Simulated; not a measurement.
Results of PBE+SOC (PAW) for cubic perovskite CsPbF3.

Numerical settings: plane-wave cutoff 520 eV, PAW data made under PBE.

Cell (relaxed at this level):

```
CsPbF3
1.0
    4.90266     0.00000     0.00000
    0.00000     4.90266     0.00000
    0.00000     0.00000     4.90266
Cs Pb F
1 1 3
Direct
  0.00000   0.00000   0.00000
  0.50000   0.50000   0.50000
  0.50000   0.00000   0.50000
  0.00000   0.50000   0.50000
  0.50000   0.50000   0.00000
```

Problem. Estimate the bulk modulus and pressure derivative B′ of the bulk modulus that the calculation returns.

Solution. 
* **bulk modulus**: 38.9 GPa
* **pressure derivative B′ of the bulk modulus**: 4.8

Note: the volume lies 8 % above that of the published cell.

Computed values are for the static lattice.

Computing time: around 16 core-minutes (rough).
